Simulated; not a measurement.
Output of an unnamed-code run (abridged):

```
WARN dft: RAYON_NUM_THREADS=1 ignored (pool sized by the plan → 1); use --threads N
Pseudopotentials: kind: paw
Pseudopotential: Mg, paw, valence charge 10
Pseudopotential: H, paw, valence charge 1
Crystal: 6 atoms, lattice volume = 62.232 Å³
Basis set: ecut = 420 eV, 1211 PW (Γ), exchange–correlation on 64×64×48 points (8 copies of the dense FFT grid, shifted against one another)
Bands: 18, of which v1, the nominal top of the filled ones, is band 12 counted from 1 (11 counted from 0)
Symmetry: 16 space group operations
Space group: P42/mnm (ITA 136), of the structure as read, at distance tolerance 4.0e-5 Å
k-points: 50 of 324
Initial density: superposition of atomic densities (chi_scale 0.1, normalization cell, long waves kept (reshape's long-wave potential 0.00 eV rms))
Initial wavefunctions: pseudopotential atomic-orbital guess
Eigensolver: davidson
Functional: x = pbe(κ = 0.804, μ = 0.2195149727645171), c = pbe(β = 0.06672455060314922)
SCF iter   1: F=—  HF=-3913.206910 eV  |F-HF|=—  |Δ(HF+E_count)|=         —  Δρ=7.72e-2  dr2=3.27e0  ethr=3.10e-3  ⟨swp⟩=4.8  Hψ=3803  notcnv=0  defer=178
all-band conjugate gradients solve this SCF's bands
preconditioner: auto → none
SCF iter   2: F=—  HF=-3912.266166 eV  |F-HF|=—  |Δ(HF+E_count)|=   9.41e-1  Δρ=2.47e-2  dr2=3.64e-1  ethr=3.10e-3  ⟨swp⟩=2.0  Hψ=1630  notcnv=0  defer=165
SCF iter   3: F=—  HF=-3912.180685 eV  |F-HF|=—  |Δ(HF+E_count)|=   8.55e-2  Δρ=2.48e-3  dr2=1.48e-3  ethr=1.52e-3  ⟨swp⟩=2.0  Hψ=1123  notcnv=0  defer=189
SCF iter   4: F=—  HF=-3912.183082 eV  |F-HF|=—  |Δ(HF+E_count)|=   2.40e-3  Δρ=4.77e-4  dr2=5.84e-5  ethr=6.15e-6  ⟨swp⟩=2.1  Hψ=1120  notcnv=0  defer=198
SCF iter   5: F=—  HF=-3912.183173 eV  |F-HF|=—  |Δ(HF+E_count)|=   9.10e-5  Δρ=2.18e-5  dr2=1.90e-7  ethr=2.43e-7  ⟨swp⟩=2.0  Hψ=1197  notcnv=0  defer=200
SCF iter   6: F=-3912.183173 eV  HF=-3912.183173 eV  |F-HF|=7.16e-10  |Δ(HF+E_count)|=   3.61e-7  Δρ=1.96e-6  dr2=1.75e-9  ethr=4.17e-10  ⟨swp⟩=10.7  Hψ=5062  notcnv=0
SCF 1 converged in 6 iterations: F = -3912.183173 eV  dr2 = 1.75e-9
SCF converged after 6 iterations
Free energy (F): -3912.183173 eV
Harris-Foulkes:  -3912.183173 eV  (|F-HF|=7.16e-10)
Internal energy: -3912.183173 eV  (E = F + TS)
E sigma→0 (E₀):  -3912.183173 eV
Fermi energy:    1.695210 eV
--- Per-component energies (eV) ---
  E_band       = -755.624141
  E_kinetic    = 195.534333
  E_local      = -3644.097635  (includes V_loc(G=0)·N_el)
  E_nonlocal   = 391.594860
  E_hartree    = 1253.764344
  E_xc         = -89.663070
  E_vxc        = -115.704130  (∫ρ·V_xc dr)
  E_paw        = -604.622284  (= ΣΔE_a)
  E_vpaw       = -90.473137  (= ΣTr[D̂ρ^β])
  E_aug_tail   = -0.004861  (compensation charges beyond the density's cutoff)
  E_ewald      = -1414.688860
  E_smearing   = -0.000000  (= −TS)
  E_closure    = 0.000000  (closes the sum)
  Σ components = -3912.183173   (vs F -3912.183173, Δ=0.00e0)
--- Forces (eV/Å), atoms counted from 1 ---
  atom   1  Mg     0.00000000     0.00000000     0.00000000
  atom   2  Mg     0.00000000    -0.00000000     0.00000000
  atom   3  H     -0.00317085    -0.00317085     0.00000000
  atom   4  H      0.00317085     0.00317085     0.00000000
  atom   5  H      0.00317085    -0.00317085     0.00000000
  atom   6  H     -0.00317085     0.00317085     0.00000000
  max |Σ_I F_I| component: 8.67e-19 eV/Å
--- Stress (GPa, compression-positive) ---
       -0.503919       0.000000       0.000000
        0.000000      -0.503919       0.000000
        0.000000       0.000000      -0.906250
  P = ⅓ Tr σ = -0.6380 GPa (-6.380 kbar)
  The stress holds the Pulay correction. Without it, at fixed plane waves, as pw.x and ABINIT print it: P = -0.7354 GPa
--- Band table (eV; the first three rows and the last of 50) ---
  k-point 0: bands = ["-71.9291", "-71.9282", "-38.6977", "-38.6977", "-38.6774", "-38.6774", "-38.6588", "-38.6564", "-4.6659", "0.2674", "0.2674", "1.2581", "6.4448", "6.6694", "10.7922", "10.7922", "12.6156", "12.8675"]
  k-point 1: bands = ["-71.9288", "-71.9280", "-38.6972", "-38.6972", "-38.6772", "-38.6772", "-38.6624", "-38.6602", "-4.4823", "0.3886", "0.3886", "1.2628", "6.6460", "6.7397", "10.7308", "10.9025", "10.9025", "12.4501"]
  k-point 2: bands = ["-71.9281", "-71.9275", "-38.6958", "-38.6958", "-38.6766", "-38.6766", "-38.6717", "-38.6699", "-3.9394", "0.7268", "0.7268", "1.1292", "6.7741", "7.2497", "9.3227", "10.8738", "10.8738", "11.6546"]
  k-point 49: bands = ["-71.9266", "-71.9266", "-38.6934", "-38.6934", "-38.6885", "-38.6885", "-38.6757", "-38.6757", "-0.2523", "-0.2523", "0.6835", "0.6835", "5.6721", "5.6721", "6.0441", "6.0441", "14.5038", "14.5038"]
```

The structure:

```
CELL_PARAMETERS angstrom
      4.53220     0.00000     0.00000
      0.00000     4.53220     0.00000
      0.00000     0.00000     3.02965
ATOMIC_POSITIONS crystal
  Mg 0.50000 0.50000 0.50000
  Mg 0.00000 0.00000 0.00000
  H  0.69557 0.69557 0.00000
  H  0.30443 0.30443 0.00000
  H  0.80443 0.19557 0.50000
  H  0.19557 0.80443 0.50000
```

Q: Write an input that gives this output.

A: Other spellings and defaults could give the same log, and not every line can be read from it. The input that was run (DFT, PBE, plane waves, PAW files):

Unnamed-code input:
```yaml
crystal:
  lattice:
    - [4.532201, 0.000000, 0.000000]
    - [0.000000, 4.532201, 0.000000]
    - [0.000000, 0.000000, 3.029647]
  atoms:
    - { symbol: Mg, position: [0.500000, 0.500000, 0.500000] }
    - { symbol: Mg, position: [0.000000, 0.000000, 0.000000] }
    - { symbol: H, position: [0.695570, 0.695570, 0.000000] }
    - { symbol: H, position: [0.304430, 0.304430, 0.000000] }
    - { symbol: H, position: [0.804430, 0.195570, 0.500000] }
    - { symbol: H, position: [0.195570, 0.804430, 0.500000] }
basis:
  ecutwfc: 420.0 eV
kpoints:
  mp_grid:
    grid: [6, 6, 9]
hamiltonian:
  xc: pbe
  pseudopotentials:
    paw: { folder: ./paw }
    kind: paw
scf:
  occupations:
    method: fixed
output:
  forces: true
  eigenvalues: true
  stress: true
```

The starting cell comes from a database of computed structures (which also holds hypothetical and non-ambient phases and stackings), without a prior relaxation at this level. Its lattice was rescaled by a random factor within 2.5 % of one. The unnamed code's pressure includes its estimate of the finite-basis (Pulay) stress. Another mesh or the band path of this cell gives a smaller gap, so this value is not converged in the mesh.

The unnamed code is a program for electronic structure.
